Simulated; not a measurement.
Abridged output:

```
Pseudopotential: Si, paw, valence charge 4
Pseudopotential: S, paw, valence charge 6
Crystal: 6 atoms, lattice volume = 139.237 Å³
Basis set: ecut = 420 eV, 2751 PW (Γ), exchange–correlation on 80×80×80 points (8 copies of the dense FFT grid, shifted against one another)
Bands: 22, of which v1, the nominal top of the filled ones, is band 16 counted from 1 (15 counted from 0)
Symmetry: 8 space group operations
k-points: 59 of 512 (time reversal used)
Functional: x = pbe(κ = 0.804, μ = 0.2195149727645171), c = pbe(β = 0.06672455060314922)
SCF iter   1: F=—  HF=-4884.154079 eV  |F-HF|=—  |Δ(HF+E_count)|=         —  Δρ=3.99e-2  dr2=2.01e0  ethr=3.10e-3  ⟨swp⟩=10.3  Hψ=9610  notcnv=0
SCF iter   2: F=—  HF=-4883.725954 eV  |F-HF|=—  |Δ(HF+E_count)|=   4.28e-1  Δρ=2.12e-2  dr2=4.96e-1  ethr=3.10e-3  ⟨swp⟩=3.0  Hψ=2894  notcnv=0  defer=97
SCF 1 converged in 9 iterations: F = -4883.647766 eV  dr2 = 4.70e-11
SCF converged after 9 iterations
Free energy (F): -4883.647766 eV
Internal energy: -4883.647766 eV  (E = F + TS)
E sigma→0 (E₀):  -4883.647766 eV
Fermi energy:    4.797708 eV
--- Forces (eV/Å), atoms counted from 1 ---
  atom   1  Si     0.00000000     0.00000000     0.00000000
  atom   2  Si     0.00000000    -0.00000000     0.00000000
  atom   3  S      0.00000000    -0.00001563     0.00000000
  atom   4  S     -0.00001563     0.00000000     0.00000000
  atom   5  S      0.00000000     0.00001563    -0.00000000
  atom   6  S      0.00001563     0.00000000     0.00000000
--- Stress (GPa, compression-positive) ---
        0.004834      -0.000000       0.000000
        0.000000       0.004834      -0.000000
        0.000000      -0.000000      -0.005747
  P = ⅓ Tr σ = 0.0013 GPa (0.013 kbar)
```

Task: What was computed, and what are the main results?

Result: SiS2, 6 atoms in the cell, with PBE, PAW, 420 eV (no spin-orbit coupling), earlier PAW set. The last SCF converged to F = -4883.647766 eV, or -813.9413 eV per atom, at a pressure of 0.00 GPa. The total energy compares only with runs of the same code, potentials and settings.

No phonon test of stability was made. The cell is SiS$_{2}$ (space group I-42d, No. 122).
